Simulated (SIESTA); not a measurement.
## How a calculation on FeF₂ (I4_1/amd, 6 atoms in the cell) responds to its settings

```
CELL_PARAMETERS angstrom
     -1.95209     1.95209     4.90679
      1.95209    -1.95209     4.90679
      1.95209     1.95209    -4.90679
ATOMIC_POSITIONS crystal
  Fe 0.50000 0.50000 0.00000
  Fe 0.25000 0.75000 0.50000
  F  0.29190 0.29190 0.00000
  F  0.04190 0.54190 0.50000
  F  0.45810 0.95810 0.50000
  F  0.70810 0.70810 0.00000
```
Moments meant for the start (each program seeds them in its own way; μB, in the order of the atoms Fe Fe F F F F): 4.0 4.0 0.0 0.0 0.0 0.0.

Base run A: LDA PW92, numerical atomic orbitals DZP, PseudoDojo LDA standard norm-conserving potentials (rewritten from UPF to PSML) (SIESTA 5.4.2), self-consistent single point.

Its settings: XC.functional = LDA; XC.authors = PW92; potentials = PseudoDojo LDA standard; PAO.BasisSize = DZP; PAO.EnergyShift = 0.01 Ry; MeshCutoff = 350 Ry; kgrid.MonkhorstPack = 6 6 6; OccupationFunction = FD; ElectronicTemperature = 1160.45 K; Spin = polarized; DM.InitSpin = [1 +4.00, 2 +4.00, 3 +0.00, 4 +0.00, 5 +0.00, 6 +0.00]; MaxSCFIterations = 150; SCF.Mixer.Method = Broyden; SCF.Mixer.Weight = 0.1; SCF.Mixer.History = 6; SCF.DM.Tolerance = 1.0E-04.

The starting cell was generated: these elements placed on a structure prototype, without a prior relaxation; it need not be a known phase or ordering of this composition. Its lattice was rescaled by a random factor within 2.5 % of one. The magnetic order is the one reached from the typed start; others were not searched systematically. Values carry the incompleteness of an atom-centred basis.

ΔF is the free energy per atom less that of run A. A dash stands where there is no value to compare (another energy zero or no entropy term, no result, no spin, no clean gap, or a mesh too coarse for one). 

```csv
run,change,ΔF (meV/atom),pressure (GPa),largest force (eV/Å),size of the net moment (μB/atom),ending
A,base,0.00,-1.65,0.169,1.33,converged
B,SCF.DM.Tolerance: 1.0E-04 → default; SCF.DM.Converge: default → false; SCF.H.Converge: default → false; SCF.FreeE.Converge: default → true; SCF.FreeE.Tolerance: default → 1.0E-03 eV,0.01,-1.63,0.170,1.33,converged
C,SCF.DM.Tolerance: 1.0E-04 → default; SCF.DM.Converge: default → false; SCF.H.Converge: default → false; SCF.FreeE.Converge: default → true; SCF.FreeE.Tolerance: default → 1.0E-04 eV,0.01,-1.64,0.170,1.33,converged
D,SCF.DM.Tolerance: 1.0E-04 → default; SCF.DM.Converge: default → false; SCF.H.Converge: default → false; SCF.FreeE.Converge: default → true; SCF.FreeE.Tolerance: default → 1.0E-05 eV,0.00,-1.65,0.169,1.33,converged
E,SCF.DM.Tolerance: 1.0E-04 → default; SCF.DM.Converge: default → false; SCF.H.Converge: default → false; SCF.FreeE.Converge: default → true; SCF.FreeE.Tolerance: default → 1.0E-06 eV,0.00,-1.65,0.169,1.33,converged
F,SCF.DM.Tolerance: 1.0E-04 → default; SCF.DM.Converge: default → false; SCF.H.Converge: default → false; SCF.FreeE.Converge: default → true; SCF.FreeE.Tolerance: default → 1.0E-08 eV,0.00,-1.65,0.169,1.33,converged
G,SCF.DM.Tolerance: 1.0E-04 → default; SCF.DM.Converge: default → false; SCF.H.Converge: default → false; SCF.FreeE.Converge: default → true; SCF.FreeE.Tolerance: default → 1.0E-10 eV,0.00,-1.65,0.169,1.33,converged
H,SCF.DM.Tolerance: 1.0E-04 → default; SCF.DM.Converge: default → false; SCF.H.Converge: default → false; SCF.FreeE.Converge: default → true; SCF.FreeE.Tolerance: default → 1.0E-12 eV,–,–,–,–,not converged
```

Run D against A: The free energy is nearly the same (within 1 meV/atom), the pressure stays at -1.65 GPa, the largest force stays at 0.169 eV/Å and the size of the net moment stays at 1.33 μB/atom.

Run H against A: The run ended unconverged after 150 iterations.

Left out of this page: 2 runs of the series unsound by tests on forces, stress, charge or solver warnings.
